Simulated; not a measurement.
Structures of equal composition on the (100) surface of rock-salt TaC: Ti on all Ta sites of the second plane; Ti on all Ta sites of the top plane. The slabs share one bottom face, and each structure is named by its start. These are constructed structures in small cells; real faces may alloy, dewet or reconstruct in larger ones, and not all known structures of the face are among them. Slabs of about 11 Å with all that they carry, Fermi-Dirac smearing of 0.1 eV. Bottom of the slabs: a bare face, its two planes held. Relaxed from the named starts with such symmetry as they have, on meshes of like density; energies extrapolated to zero smearing; no spin-orbit coupling, no U. Spin-polarised runs, if any, are marked in brackets, and their order is one that fits the cell; the others ran without spin.

Host crystal: rock-salt TaC, a metal or without a clear band gap (PBE).

Computed with r2SCAN, at the PBE geometry (plane waves to 500 eV, PAW).

Task: Order them by energy per 1x1 cell (lowest first) at the level r2SCAN, at the PBE geometry.

Result: Ti on all Ta sites of the second plane (0.000 eV), Ti on all Ta sites of the top plane (0.512 eV)
